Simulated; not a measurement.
**Run on a (110) slab of TiPbO3 (cut from a parent of space group no. 221; 10 atoms in the cell): self-consistent single point**

Level of theory: PBEsol, PAW files made with PBE (plane waves).

Input as run:

Input:
```yaml
crystal:
  lattice:
    - [3.969050, 0.000000, 0.000000]
    - [0.000000, 5.613084, 0.000000]
    - [0.000000, 0.000000, 18.209800]
  atoms:
    - { symbol: Ti, position_ang: [1.944156, 0.841345, 8.387489] }
    - { symbol: Ti, position_ang: [1.990943, 3.438205, 11.212065] }
    - { symbol: Pb, position_ang: [0.100719, 3.398835, 8.354256] }
    - { symbol: Pb, position_ang: [0.072014, 0.698975, 11.326405] }
    - { symbol: O, position_ang: [2.041818, 4.986810, 6.970457] }
    - { symbol: O, position_ang: [1.985291, 2.169030, 6.994639] }
    - { symbol: O, position_ang: [0.059020, 0.697398, 8.410833] }
    - { symbol: O, position_ang: [1.882397, 2.131720, 9.760034] }
    - { symbol: O, position_ang: [1.906601, 4.825995, 9.840394] }
    - { symbol: O, position_ang: [-0.075805, 3.473837, 11.195749] }
basis:
  ecutwfc: 420.0
kpoints:
  mp_grid:
    grid: [7, 5, 1]
hamiltonian:
  xc: pbesol
  pseudopotentials:
    paw: { folder: ./paw }
    kind: paw
efield:
  axis: 3
  dipole_correction: true
scf:
  occupations:
    method: cold
    width: 0.1
output:
  forces: true
  eigenvalues: true
```

Output, abridged:

```
WARN dft: RAYON_NUM_THREADS=1 ignored (pool sized by the plan → 1); use --threads N
Pseudopotentials: kind: paw
Pseudopotential: Ti, paw, valence charge 12
Pseudopotential: Pb, paw, valence charge 14
Pseudopotential: O, paw, valence charge 6
Crystal: 10 atoms, lattice volume = 405.689 Å³
Basis set: ecut = 420 eV, 7943 PW (Γ), exchange–correlation on 54×80×250 points (8 copies of the dense FFT grid, shifted against one another)
Bands: 54, of which v1, the nominal top of the filled ones, is band 44 counted from 1 (43 counted from 0)
Symmetry: 1 space group operations
Space group: P1 (ITA 1), of the structure as read, at distance tolerance 7.4e-5 Å
k-points: 18 of 35 (time reversal used)
PAW frozen core: Ti, regenerated for the run's functional, and the local potential with it
PAW frozen core: Pb, regenerated for the run's functional, and the local potential with it
PAW frozen core: O, regenerated for the run's functional, and the local potential with it
Initial density: superposition of atomic densities (neutral atoms: chi_scale 0, normalization atom)
Initial wavefunctions: pseudopotential atomic-orbital guess
Eigensolver: davidson
Functional: x = pbesol(κ = 0.804, μ = 0.12345679012345678), c = pbesol(β = 0.046)
SCF iter   1: F=—  HF=-31844.781525 eV  |F-HF|=—  |Δ(HF+E_count)|=         —  Δρ=1.13e-1  dr2=1.03e2  ethr=3.10e-3  p=0.000 e·Å  D=5.21e-8 V/Å  ΔV_dip=-0.00 eV  dr2_dipole=2.18e1  V_vac-E_F(+/−)=7.83/7.83 eV  ⟨swp⟩=6.4  Hψ=4085  notcnv=0
all-band conjugate gradients solve this SCF's bands
efield: sawtooth ramp at fractional position 0.9524 (placed from the atoms, in the widest stretch of the axis that holds none …
preconditioner: auto → Resta (q_TF=auto, 2.115 Å⁻¹)
SCF iter   2: F=—  HF=-31963.841521 eV  |F-HF|=—  |Δ(HF+E_count)|=    1.19e2  S|Δr|=    0.00e0  Δρ=3.56e-1  dr2=2.76e3  ethr=3.10e-3  p=2.209 e·Å  D=9.85e-1 V/Å  ΔV_dip=-17.94 eV  dr2_dipole=1.10e3  V_vac-E_F(+/−)=-1.98/15.96 eV  ⟨swp⟩=13.2  Hψ=5780 [...]
   [... lines left out ...]
SCF iter  19: F=—  HF=-31826.445057 eV  |F-HF|=—  |Δ(HF+E_count)|=   4.78e-7  S|Δr|=    0.00e0  Δρ=5.99e-6  dr2=1.66e-7  ethr=6.13e-10  p=0.701 e·Å  D=3.13e-1 V/Å  ΔV_dip=-5.69 eV  dr2_dipole=2.43e-9  V_vac-E_F(+/−)=2.94/8.63 eV  ⟨swp⟩=2.1  Hψ=1295  [...]
SCF iter  20: F=-31826.445057 eV  HF=-31826.445057 eV  |F-HF|=4.64e-8  |Δ(HF+E_count)|=   8.10e-8  S|Δr|=    0.00e0  Δρ=2.12e-6  dr2=2.15e-8  ethr=1.14e-10  p=0.701 e·Å  D=3.13e-1 V/Å  ΔV_dip=-5.69 eV  dr2_dipole=4.61e-10  V_vac-E_F(+/−)=2.94/8.63 [...]
WARN: efield: at this solve's end the planar-averaged density reaches 1.19e-5 e/Å³ inside the ramp window [0.8975, 0.1073] (bound 1e-5 e/Å³) …
SCF 1 converged in 20 iterations: F = -31826.445057 eV  dr2 = 2.15e-8
SCF converged after 20 iterations
Stability not checked (fill_not_monotonic)
Free energy (F): -31826.445057 eV
Harris-Foulkes:  -31826.445057 eV  (|F-HF|=4.64e-8)
Internal energy: -31826.448136 eV  (E = F + TS)
E sigma→0 (E₀):  -31826.446083 eV
Entropy (-TS):   0.003079 eV (0.308 meV/atom)
Fermi energy:    -0.602328 eV
Dipole field:    D = 0.312696 V/Å  (p = 0.701057 e·Å, saw-weighted, corrected)
Work function:   Φ+ = 2.9393 eV   Φ− = 8.6336 eV
Levels:          The Fermi level and band energies are counted from a zero that moves with the ramp; work functions are not
Vacuum region:   at the solve's end the planar-averaged density reaches 1.19e-5 e/Å³ inside the ramp window [0.8975, 0.1073] (bound 1e-5 e/Å³)
--- Per-component energies (eV) ---
  E_band       = -1355.143065
  E_kinetic    = 2125.530835
  E_local      = -51459.334983  (includes V_loc(G=0)·N_el)
  E_nonlocal   = 1048.520986
  E_hartree    = 24581.806454
  E_xc         = -1056.437301
  E_vxc        = -1101.014697  (∫ρ·V_xc dr)
  E_paw        = -23447.050604  (= ΣΔE_a)
  E_vpaw       = -1124.951693  (= ΣTr[D̂ρ^β])
  E_aug_tail   = 0.004261  (compensation charges beyond the density's cutoff)
  E_efield     = 0.109609  (sawtooth field / dipole correction)
  E_vefield    = -7.502679  (∫n·V_field dr)
  E_ewald      = 16379.787770
  E_core_change = 0.614837  (= ΣΔE_core)
  E_smearing   = 0.003079  (= −TS)
  E_closure    = 0.000000  (closes the sum)
  Σ components = -31826.445057   (vs F -31826.445057, Δ=0.00e0)
--- Forces (eV/Å), atoms counted from 1 ---
  atom   1  Ti     0.60952720    -1.90785053    -5.85734160
  atom   2  Ti    -0.10154150     1.02897814    -6.06831479
  atom   3  Pb    -0.07877434     0.68756041    -2.60947052
  atom   4  Pb     0.17705446    -0.26515635    -1.37286163
  atom   5  O     -0.12399912     0.84854130     2.33855919
  atom   6  O     -0.05230701    -0.96626578     2.63451493
  atom   7  O     -0.83061074     0.36006684     1.97783091
  atom   8  O      0.26703276     1.76483739     3.89523811
  atom   9  O      0.04714423    -1.20428517     2.95524373
  atom  10  O      0.08647408    -0.34641617     2.10660749
  max |Σ_I F_I| component: 1.01e-5 eV/Å
--- Band table (eV; the first three rows and the last of 18) ---
  k-point 0: bands = ["-58.8599", "-56.7904", "-35.2662", "-35.2321", "-35.2005", "-33.2496", "-33.1952", "-33.1462", "-19.6744", "-18.9866", "-18.3819", "-18.0914", "-18.0524", "-17.9985", "-17.9703", "-17.9243", "-17.5421", "-16.4960", "-16.2996", [...]
  k-point 1: bands = ["-58.8599", "-56.7904", "-35.2662", "-35.2321", "-35.2005", "-33.2497", "-33.1952", "-33.1463", "-19.6413", "-18.9685", "-18.3853", "-18.0945", "-18.0524", "-18.0032", "-17.9969", "-17.9467", "-17.5067", "-16.4975", "-16.3048", [...]
  k-point 2: bands = ["-58.8599", "-56.7904", "-35.2663", "-35.2321", "-35.2007", "-33.2498", "-33.1952", "-33.1464", "-19.5835", "-18.9393", "-18.3875", "-18.1181", "-18.0537", "-18.0442", "-18.0052", "-17.9709", "-17.4451", "-16.4996", "-16.3139", [...]
  k-point 17: bands = ["-58.8592", "-56.7896", "-35.2879", "-35.2638", "-35.1981", "-33.2524", "-33.2456", "-33.1440", "-19.0691", "-18.9542", "-18.4157", "-18.0948", "-18.0462", "-17.9770", "-17.9294", "-17.8383", "-17.0774", "-16.5994", [...]
```

The run converged in 20 iterations.

The starting cell comes from a database of computed structures (which also holds hypothetical and non-ambient phases and stackings), without a prior relaxation at this level. The slab is cut from that crystal, and its faces are unrelaxed. Its atoms were displaced at random. Spin-orbit coupling is off. Spin polarisation is off, so a magnetic state, if there is one, cannot be reached. Forces in this geometry exceed 1 eV/Å.

Cost on one core of a shared machine: roughly 40 s.
